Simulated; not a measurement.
Base system: Mg₂Ge in the anti-fluorite structure (space group Fm-3m, No. 225; a = 6.421 Å). Axes: x, y, z lie along the cube axes.

Computed with PBE (PAW; 420 eV plane waves; without spin-orbit coupling).

Strains are applied to the cell and any free atomic positions relax; under biaxial strain the out-of-plane vector relaxes too.

One change was made to it. Results:

| quantity | base | after |
|---|---|---|
| band gap | 0.17 eV | 0.22 eV |
| energy relative to the base (free energy F) | 0 meV/atom | +13 meV/atom |
| pressure | 0.00 GPa | -2.72 GPa |
| smallest direct gap | 0.95 eV | 0.61 eV |

Q: Which of these changes matches the shifts?
(A) uniaxial strain ε_xx = +0.28 %
(B) isotropic strain +2.10 %
(C) biaxial strain +0.45 %, plane normal [001], relaxed out of plane

A: B, isotropic strain +2.10 %. For comparison, the band gap in the other runs: uniaxial strain ε_xx = +0.28 % gives 0.16 eV; biaxial strain +0.45 %, plane normal [001], relaxed out of plane gives 0.14 eV.

Stability against distortions was not tested. The zero or small gap of Mg2Ge can change with the level of theory.
